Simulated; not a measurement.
Input and output of a zone-centre phonon calculation for La2SeO2 (P-3m1, 5 atoms in the cell).

Level of theory: LDA (PW92), PAW files made with PBE (plane waves).

```
La2SeO2
1.0
    4.08730     0.00000     0.00000
   -2.04365     3.53971     0.00000
    0.00000     0.00000     7.16384
La Se O
2 1 2
Direct
  0.66667   0.33333   0.71158
  0.33333   0.66667   0.28842
  0.00000   0.00000   0.00000
  0.66667   0.33333   0.37596
  0.33333   0.66667   0.62404
```

Reference input (self-consistent single point, DFT, PBEsol, plane waves, PAW files made with PBE): basis.ecutwfc = 420 eV; kpoints.mp_grid.grid = 8 8 4; hamiltonian.xc = pbesol; hamiltonian.pseudopotentials = {kind: paw} (the program's default PAW files); scf.occupations.method = fixed. This run's input differs from it in these lines:

Input:
```diff
@@ -16,3 +16,3 @@
 hamiltonian:
-  xc: pbesol
+  xc: lda
   pseudopotentials: { paw: { folder: ./paw }, kind: paw }
@@ -20,6 +20,6 @@
   occupations: { method: fixed }
-output:
-  forces: true
-  eigenvalues: true
-  stress: true
+phonons:
+  method: dfpt
+  dielectric: true
+  rigid_motions: translations
```

Log, with long lists cut:

```
SCF iter   1: F=—  HF=-18658.328054 eV  |F-HF|=—  |Δ(HF+E_count)|=         —  Δρ=7.08e-2  dr2=5.65e0  ethr=3.10e-3  ⟨swp⟩=4.1  Hψ=8833  notcnv=0  defer=98
all-band conjugate gradients solve this SCF's bands
preconditioner: auto → Resta (q_TF=auto, 2.416 Å⁻¹)
SCF iter   2: F=—  HF=-18657.367002 eV  |F-HF|=—  |Δ(HF+E_count)|=   9.61e-1  Δρ=3.60e-2  dr2=1.42e0  ethr=3.10e-3  ⟨swp⟩=6.8  Hψ=7796  notcnv=0  defer=129
   [... lines left out ...]
SCF iter  10: F=—  HF=-18657.068729 eV  |F-HF|=—  |Δ(HF+E_count)|=   7.73e-9  Δρ=1.57e-6  dr2=3.81e-9  ethr=2.01e-10  ⟨swp⟩=2.0  Hψ=3066  notcnv=0  defer=223
SCF iter  11: F=—  HF=-18657.068729 eV  |F-HF|=—  |Δ(HF+E_count)|=  6.73e-10  Δρ=7.25e-7  dr2=4.99e-10  ethr=7.62e-12  ⟨swp⟩=2.0  Hψ=4212  notcnv=0  defer=222
SCF iter  12: F=—  HF=-18657.068729 eV  |F-HF|=—  |Δ(HF+E_count)|=  2.91e-11  Δρ=4.38e-7  dr2=1.62e-10  ethr=1.00e-12  ⟨swp⟩=21.1  Hψ=18562  notcnv=0
SCF iter  13: F=-18657.068729 eV  HF=-18657.068729 eV  |F-HF|=3.64e-12  |Δ(HF+E_count)|=  3.27e-11  Δρ=6.48e-8  dr2=4.07e-12  ethr=1.00e-12  ⟨swp⟩=6.4  Hψ=11887  notcnv=0
SCF 1 converged in 13 iterations: F = -18657.068729 eV  dr2 = 4.07e-12
DFPT response loops at Γ: preconditioner auto → Resta (q_TF=auto, 2.416 Å⁻¹)  ε∞=5.2 (no band partly filled) …
── the response to a field inside a basis, on 8×8×4 k-points: an SCF that follows is theirs, and a resumed run solves both again ──
Crystal: 5 atoms, lattice volume = 103.645 Å³
Bands: 26, of which v1, the nominal top of the filled ones, is band 25 counted from 1 (24 counted from 0)
k-points: 72 of 256 (irreducible under 4 space group operations)
Initial density: handed on by an earlier stage of this run
Initial wavefunctions: pseudopotential atomic-orbital guess (no wavefunctions were taken with the density)
   [... lines left out ...]
Free energy (F): -18657.068729 eV
Fermi energy:    9.153442 eV
   [... lines left out ...]
         98.68      2             0.0000
        119.53      1             3.0031
        134.19      1             0.3319
   [... 7 lines left out ...]
  optical modes at Γ + LO–TO along q̂ = [0.0000, 0.0000, 1.0000]:
      ω (cm⁻¹)  modes    IR ((D/Å)²/amu)
         98.68      2             0.0000
        119.53      2             6.0063
        185.47      1             0.0000
   [... 5 lines left out ...]
```

The run converged; its two self-consistent cycles took 17 iterations in all, 13 of them in the first.

Summary of the result:
- Free energy E − TS (on the zero of these files) = -18657.0687 eV
- Top of the valence band (on the code's own zero) = 9.15 eV
- Gap on the k-point mesh = 2.22 eV
- Zone-centre frequencies (cm⁻¹; negative means imaginary) = 0, 0, 0, 99, 99, 120, 120, 146, 185, 261, 261, 317, 317, 366, 372
- ε∞ at this k-point mesh, which may be far from converged in small-gap cells (xx, yy, zz) = 5.66, 5.66, 5.79
- Born charges at this mesh (mean of the diagonal, e) = La 4.06, La 4.06, Se -2.29, O -2.92, O -2.92

The starting cell comes from a database of computed structures (which also holds hypothetical and non-ambient phases and stackings), without a prior relaxation at this level. The frequencies listed for the zone centre hold no LO-TO term.

Cost on one core of a shared machine: roughly 7 min.
